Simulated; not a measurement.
PbO2: pressure series

Take PbO$_{2}$ in the rutile structure (space group P4_2/mnm, No. 136; a = 5.0816 Å, c = 3.4436 Å) as the base.

Cell and atoms are relaxed at each pressure.

Level of theory: plane-wave PAW DFT at the PBE level (unnamed code 420 eV), spin-orbit coupling left out.

```json
[
 {"P (GPa)": "-2.00", "V (Å³/atom)": "15.118"},
 {"P (GPa)": "-1.00", "V (Å³/atom)": "14.963"},
 {"P (GPa)": "0.90", "V (Å³/atom)": "14.699"},
 {"P (GPa)": "2.10", "V (Å³/atom)": "14.548"},
 {"P (GPa)": "4.49", "V (Å³/atom)": "14.273"},
 {"P (GPa)": "8.99", "V (Å³/atom)": "13.833"},
 {"P (GPa)": "14.99", "V (Å³/atom)": "13.351"},
 {"P (GPa)": "22.49", "V (Å³/atom)": "12.862"},
 {"P (GPa)": "29.99", "V (Å³/atom)": "12.456"}
]
```

A third-order Birch–Murnaghan fit to these points gives V₀ = 14.82 Å³/atom, B₀ = 108 GPa and B₀′ = 5.4. At pressure 30 GPa the volume is 84.0 % of V₀.

Load acts through the strain it causes; cell and atoms are relaxed under it. Stability against distortions was not tested. Competing high-pressure phases were not computed. All final runs are without spin polarisation.
